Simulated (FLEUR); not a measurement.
FLEUR run on ZnS (P6_3mc, 8 atoms in the cell): self-consistent single point.

Method of the run: PBE, all-electron FLAPW (FLEUR), scalar-relativistic valence run with FLEUR.

The change in words: lattice scaled by 0.98. Reference geometry:
```
ZnS
1.0
    3.80819     0.00000     0.00000
   -1.90409     3.29799     0.00000
    0.00000     0.00000    12.45011
Zn S
4 4
Direct
  0.66667   0.33333   0.74993
  0.33333   0.66667   0.24993
  0.00000   0.00000   0.50000
  0.00000   0.00000   0.00000
  0.66667   0.33333   0.93773
  0.33333   0.66667   0.43773
  0.00000   0.00000   0.68734
  0.00000   0.00000   0.18734
```

Reference input (self-consistent single point, DFT, PBE, all-electron FLAPW (FLEUR), scalar-relativistic valence): Kmax = 4 1/bohr; GmaxXC = 16 1/bohr; xcFunctional = pbe; jspins = 1; l_soc = F; mode = hist; fermiSmearingEnergy = 0.0001 Htr; mesh (inpgen div1-3) = 7 7 2; inpgen gamma flag = true; Gmax = 16 1/bohr; numbands = 0; maxIterBroyd = 99. This run's input differs from it in these lines:

```diff
@@ -3,5 +3,5 @@
 &input film=f /
-3.8081876822 0.0000000737 0.0000000000
--1.9040939050 3.2979872383 0.0000000000
-0.0000000000 0.0000000000 12.4501090000
+3.7320236585 0.0000000793 0.0000000000
+-1.8660118979 3.2320272561 0.0000000000
+0.0000000000 0.0000000000 12.2011070000
 1.8897261246
@@ -49,5 +49,5 @@
          <bravaisMatrix>
-            <row-1>    7.1964317504332618     0.0000001392728154     0.0000000000000000</row-1>
-            <row-2>   -3.5982159959701305     6.2322926428129160     0.0000000000000000</row-2>
-            <row-3>    0.0000000000000000     0.0000000000000000    23.5272962314175800</row-3>
+            <row-1>    7.0525026050927186     0.0000001498552817     0.0000000000000000</row-1>
+            <row-2>   -3.5262514322760579     6.1076463412714244     0.0000000000000000</row-2>
+            <row-3>    0.0000000000000000     0.0000000000000000    23.0567506469399319</row-3>
          </bravaisMatrix>
```

Output (repeated stretches shortened):

```
 Iteration:     1   Distance:      11.42055145 me/bohr^3
 Iteration:     2   Distance:      10.17445657 me/bohr^3
 Iteration:     3   Distance:       6.44759384 me/bohr^3
 Iteration:     4   Distance:       3.25734348 me/bohr^3
 Iteration:     5   Distance:       2.80316055 me/bohr^3
   [... 11 lines left out ...]
 Iteration:    17   Distance:       0.00002746 me/bohr^3
 Iteration:    18   Distance:       0.00003065 me/bohr^3
 Iteration:    19   Distance:       0.00001329 me/bohr^3
 Iteration:    20   Distance:       0.00000089 me/bohr^3
 Reset of history
 Run finished successfully
 Stop message:
   Structural relaxation: new displacements generated

[file out, last iteration]
             iter=     21
[...]
          total density-effective poten   -1.3926888000E+04
          total charge density-energy d   -3.8953799542E+02
 Updated energy parameters for spin:           1
[...]
 fermi energy and band-weighting factors:

[...]
FERMIE:
          first approx. to ef    (T=0)  :   0.184548 htr   (energy of the highest occ. eigenvalue)
          number of occ. states  (T=0)  :        576
          first approx. to seigv (T=0)  :  -1.968026 htr
          sum of weights of occ. states :  36.000000
          sum of semicore charge        :   0.000000 e
FERHIS:  Fermi-Energy by histogram:
          bandgap                     :   0.090515 htr
   [... lines left out ...]
          charge neutrality (T=0)     :   0.000000    (zero if the highest occ. eigenvalue is "entirely" occupied)
 Direct bandgap for spin            1 :    9.0515377669964453E-002  Htr
 ---->    free energy=                     -8781.5095005656 htr
   [... lines left out ...]
 TOTAL FORCE FOR ATOM TYPE=  2  X=  0.000   Y=  0.000   Z= 11.528
                       FX_TOT= 0.000000 FY_TOT= 0.000000 FZ_TOT= 0.000361
 TOTAL FORCE FOR ATOM TYPE=  3  X= -3.526   Y=  2.036   Z= -1.436
                       FX_TOT= 0.000000 FY_TOT= 0.000000 FZ_TOT=-0.000439
 TOTAL FORCE FOR ATOM TYPE=  4  X=  0.000   Y=  0.000   Z= -7.209
                       FX_TOT= 0.000000 FY_TOT= 0.000000 FZ_TOT=-0.000289
```

The run converged in 20 iterations. FLEUR gives forces in its relaxation mode, with a further iteration, so its stop message speaks of a relaxation. Against the reference run the free energy goes up by 37.8 meV/atom, the largest force goes from 0.015 to 0.023 eV/Å and the gap on the mesh goes from 2.190 to 2.463 eV.

The starting cell comes from a database of computed structures (which also holds hypothetical and non-ambient phases and stackings), without a prior relaxation at this level. Its lattice was rescaled by a random factor within 2.5 % of one. For this run, on top of that: lattice scaled by 0.98. Values depend on the basis (sphere radii, cutoffs, local orbitals), which need not be converged.

Cost on one core of a shared machine: roughly 5 min.
